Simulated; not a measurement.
**Effective masses and thermopower of AlN under load (space group P6_3mc)**

Given:

```
CELL_PARAMETERS angstrom
      3.04129     0.00000     0.00000
     -1.52065     2.63384     0.00000
      0.00000     0.00000     4.83406
ATOMIC_POSITIONS crystal
  Al 0.33333 0.66667 0.99548
  Al 0.66667 0.33333 0.49548
  N  0.33333 0.66667 0.37952
  N  0.66667 0.33333 0.87952
```

Level of theory: r2SCAN with spin-orbit coupling, rigid bands (plane waves, PAW). Condition of this run: hydrostatic pressure of 18 GPa (compression positive) (the target of the relaxation). Cell: cell and atoms relaxed with PBEsol, then loaded as said.

```json
{
 "band_gap": "5.50 eV",
 "electron conductivity mass (300 K, dilute)": "0.34 mₑ",
 "hole conductivity mass (300 K, dilute)": "3.6 (x), 3.6 (y), 0.38 (z) mₑ",
 "effective density of states N_c (300 K)": "5.2e18 cm⁻³",
 "effective density of states N_v (300 K)": "5.5e19 cm⁻³",
 "density_of_states_mass_electrons": "0.35 mₑ",
 "density_of_states_mass_holes": "1.69 mₑ",
 "Seebeck coefficient, n-type 1e19 cm⁻³, 300 K": "-169 μV/K",
 "Seebeck coefficient, p-type 1e19 cm⁻³, 300 K": "365 μV/K",
 "best p-type power factor at 300 K for τ = 10 fs (best axis; densities from 1e16 to 1e21 cm⁻³ tried, whether or not they can be reached)": "17.4 μW/(cm·K²) at 1e20 cm⁻³"
}
```

Rigid bands; masses and Seebeck coefficients take one relaxation time τ for all states and one kind of carrier; polarons and phonon drag are left out. Geometry: cell and atoms relaxed with PBEsol.
